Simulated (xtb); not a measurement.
xtb 6.7.1, GFN2-xTB: Ta(NtBu)(NMe2)(Me)2 (C[N](C)[Ta]([CH3])([CH3])=[N]C(C)(C)C), 32 atoms. The geometry is a generated start, not checked to be a minimum at this level.

```json
{
 "method": "GFN2-xTB",
 "--acc": "1 (default)",
 "--etemp (K)": "300 (default)",
 "detailed input (--input)": "none: ANC optimiser, Lindh (1995) Hessian, microcycle=20, maxdispl=1.0, hlow=0.01 (default)",
 "basis_functions": "71",
 "valence_electrons": "68"
}
```

Charge 0 and multiplicity 1 are set for this test and not shown to be the ground state.

The structure is relaxed from this start with --opt LEVEL for the levels crude, sloppy, loose, lax, normal, tight, vtight, extreme, once each. Up to the end of the extreme run atoms move by at most 1.2 Å along an axis.

Problem. Choose the cheapest level whose final energy lies within 5 meV of that of extreme.

Solution. normal: 35 cycles against 68, ending 0.54 meV above.

```csv
level,cycles,energy above the extreme run (meV),gradient norm (eV/Å)
crude,1,37,0.11
sloppy,1,37,0.11
loose,1,37,0.11
lax,1,37,0.11
normal,35,0.54,0.032
tight,42,0.11,0.011
vtight,68,under 0.01,0.0012
extreme,68,—,0.0012
```
